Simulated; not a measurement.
Structure of amorphous IGZO (In$_{12}$Ga$_{6}$Zn$_{6}$O$_{33}$) (periodic cell): The frame is taken from the quench, at a set temperature of 300 K (mean kinetic temperature of the stretch 316 K), run with the CHGNet potential and a short-range wall. O atoms were pushed apart under 1.9 Å during the dynamics, to hinder bonds among them. The volume is set by the preparation, not predicted. It is a model cell: composition and starting density were chosen by hand, and all elements were melted together. The stretch lasted under a few ps.

```yaml
crystal:
  lattice:
    - [9.40216, 0.00000, 0.00000]
    - [0.00000, 9.40216, 0.00000]
    - [0.00000, 0.00000, 9.40216]
  atoms:
    - { symbol: In, position: [0.56641, 0.96434, 0.71825] }
    - { symbol: In, position: [0.86925, 0.18819, 0.60452] }
    - { symbol: In, position: [0.47624, 0.62693, 0.87806] }
    - { symbol: In, position: [0.97317, 0.26228, 0.07753] }
    - { symbol: In, position: [0.84250, 0.58051, 0.21962] }
    - { symbol: In, position: [0.21233, 0.07409, 0.59934] }
    - { symbol: In, position: [0.30341, 0.69664, 0.60479] }
    - { symbol: In, position: [0.48694, 0.75866, 0.23104] }
    - { symbol: In, position: [0.84339, 0.53859, 0.82111] }
    - { symbol: In, position: [0.27257, 0.96518, 0.02185] }
    - { symbol: In, position: [0.67190, 0.08039, 0.00590] }
    - { symbol: In, position: [0.55700, 0.10245, 0.36844] }
    - { symbol: Ga, position: [0.51164, 0.31038, 0.65507] }
    - { symbol: Ga, position: [0.98367, 0.69871, 0.50050] }
    - { symbol: Ga, position: [0.94326, 0.89041, 0.81145] }
    - { symbol: Ga, position: [0.61210, 0.40911, 0.06164] }
    - { symbol: Ga, position: [0.34449, 0.29164, 0.10552] }
    - { symbol: Ga, position: [0.10093, 0.37927, 0.37443] }
    - { symbol: Zn, position: [0.43845, 0.45411, 0.35091] }
    - { symbol: Zn, position: [0.63585, 0.59845, 0.55138] }
    - { symbol: Zn, position: [0.14442, 0.66072, 0.97306] }
    - { symbol: Zn, position: [0.16498, 0.42661, 0.69444] }
    - { symbol: Zn, position: [0.85571, 0.96085, 0.28991] }
    - { symbol: Zn, position: [0.16335, 0.85631, 0.32239] }
    - { symbol: O, position: [0.76210, 0.30988, 0.97872] }
    - { symbol: O, position: [0.00421, 0.04175, 0.70004] }
    - { symbol: O, position: [0.09507, 0.86471, 0.93860] }
    - { symbol: O, position: [0.13067, 0.55585, 0.48732] }
    - { symbol: O, position: [0.46192, 0.04021, 0.90643] }
    - { symbol: O, position: [0.97726, 0.55807, 0.02144] }
    - { symbol: O, position: [0.62074, 0.93568, 0.21374] }
    - { symbol: O, position: [0.75669, 0.93360, 0.86277] }
    - { symbol: O, position: [0.34707, 0.72766, 0.02943] }
    - { symbol: O, position: [0.43448, 0.40363, 0.97781] }
    - { symbol: O, position: [0.59309, 0.47929, 0.70598] }
    - { symbol: O, position: [0.80590, 0.61753, 0.44043] }
    - { symbol: O, position: [0.96906, 0.78679, 0.30190] }
    - { symbol: O, position: [0.53969, 0.21941, 0.15799] }
    - { symbol: O, position: [0.30847, 0.27525, 0.68791] }
    - { symbol: O, position: [0.86546, 0.07845, 0.11658] }
    - { symbol: O, position: [0.24486, 0.59162, 0.78919] }
    - { symbol: O, position: [0.92332, 0.71761, 0.69652] }
    - { symbol: O, position: [0.45313, 0.63923, 0.43545] }
    - { symbol: O, position: [0.66276, 0.16823, 0.70384] }
    - { symbol: O, position: [0.61066, 0.53263, 0.21606] }
    - { symbol: O, position: [0.95156, 0.37832, 0.25194] }
    - { symbol: O, position: [0.77808, 0.05424, 0.45198] }
    - { symbol: O, position: [0.07215, 0.20818, 0.47846] }
    - { symbol: O, position: [0.32300, 0.93002, 0.23317] }
    - { symbol: O, position: [0.50684, 0.75248, 0.70466] }
    - { symbol: O, position: [0.68023, 0.59355, 0.95359] }
    - { symbol: O, position: [0.95420, 0.36740, 0.71919] }
    - { symbol: O, position: [0.42832, 0.01790, 0.54445] }
    - { symbol: O, position: [0.26352, 0.39715, 0.26418] }
    - { symbol: O, position: [0.15982, 0.84287, 0.52039] }
    - { symbol: O, position: [0.18958, 0.19515, 0.05368] }
    - { symbol: O, position: [0.53296, 0.30436, 0.45800] }
```

Level of theory: PBE, scalar-relativistic without spin-orbit coupling (plane waves to 420 eV, PAW). Sampling: the zone centre alone; Fermi-Dirac width 0.02 eV; no spin polarisation.

Q: What static pressure (without the ions' kinetic part) does the frame have on this sampling and cutoff?

A: -1.72 GPa

Q: List the forces that the calculation returns.

A: 
| atom | Fx | Fy | Fz |
|---|---|---|---|
| In1 | 0.51 | 0.73 | 0.26 |
| In2 | -0.10 | 0.26 | 0.09 |
| In3 | -0.34 | -1.67 | 0.43 |
| In4 | -0.45 | -0.54 | -1.68 |
| In5 | 0.37 | 0.05 | -0.50 |
| In6 | -0.13 | 1.08 | 0.12 |
| In7 | 0.58 | 0.36 | -1.09 |
| In8 | -0.14 | -0.06 | -0.46 |
| In9 | 0.27 | -1.29 | 0.19 |
| In10 | 0.80 | 0.75 | -1.23 |
| In11 | -0.47 | 0.52 | 0.75 |
| In12 | 0.82 | -0.26 | -0.18 |
| Ga13 | -0.28 | -1.74 | 0.37 |
| Ga14 | -0.79 | -0.04 | 0.59 |
| Ga15 | -0.19 | 0.33 | -0.22 |
| Ga16 | 1.01 | -0.44 | -0.76 |
| Ga17 | 0.35 | 0.08 | 0.60 |
| Ga18 | 0.66 | -0.32 | 1.18 |
| Zn19 | 0.62 | -0.65 | 0.22 |
| Zn20 | 0.17 | 0.42 | -0.53 |
| Zn21 | 0.33 | 0.17 | -0.13 |
| Zn22 | -0.83 | -1.20 | 0.08 |
| Zn23 | -0.63 | 0.55 | -0.58 |
| Zn24 | -0.05 | 0.25 | -1.25 |
| O25 | 0.53 | -0.03 | 0.13 |
| O26 | 1.16 | -0.45 | 0.40 |
| O27 | -0.17 | -0.26 | -0.12 |
| O28 | -0.32 | -0.75 | 0.08 |
| O29 | -0.50 | -0.51 | 0.49 |
| O30 | -0.45 | -0.19 | 0.00 |
| O31 | 0.30 | -0.67 | 0.47 |
| O32 | -0.08 | -0.79 | -0.79 |
| O33 | 0.41 | 0.16 | 0.97 |
| O34 | 0.03 | 1.23 | -0.74 |
| O35 | -0.13 | 0.30 | 0.26 |
| O36 | -0.01 | -0.15 | 0.24 |
| O37 | 0.63 | -0.30 | 0.19 |
| O38 | -1.15 | 0.23 | 0.47 |
| O39 | 0.47 | -0.07 | -0.39 |
| O40 | 0.61 | -0.82 | 0.69 |
| O41 | 0.23 | 0.09 | 0.02 |
| O42 | 0.11 | 0.31 | 0.28 |
| O43 | -0.24 | 1.03 | -0.22 |
| O44 | -1.00 | 0.88 | 0.04 |
| O45 | -0.01 | 0.84 | 0.70 |
| O46 | -0.81 | 1.42 | 1.44 |
| O47 | -0.99 | 0.04 | -0.42 |
| O48 | 0.39 | 0.74 | -0.72 |
| O49 | -0.33 | -0.01 | 0.83 |
| O50 | -0.32 | 0.51 | -1.16 |
| O51 | -0.02 | 0.20 | 0.86 |
| O52 | 0.37 | 1.09 | 0.23 |
| O53 | -0.49 | -0.32 | -0.23 |
| O54 | 0.82 | -0.29 | -0.60 |
| O55 | -0.23 | 0.10 | 1.15 |
| O56 | -0.82 | -1.37 | -0.48 |
| O57 | -0.12 | 0.49 | -0.34 |
(forces in eV/Å)
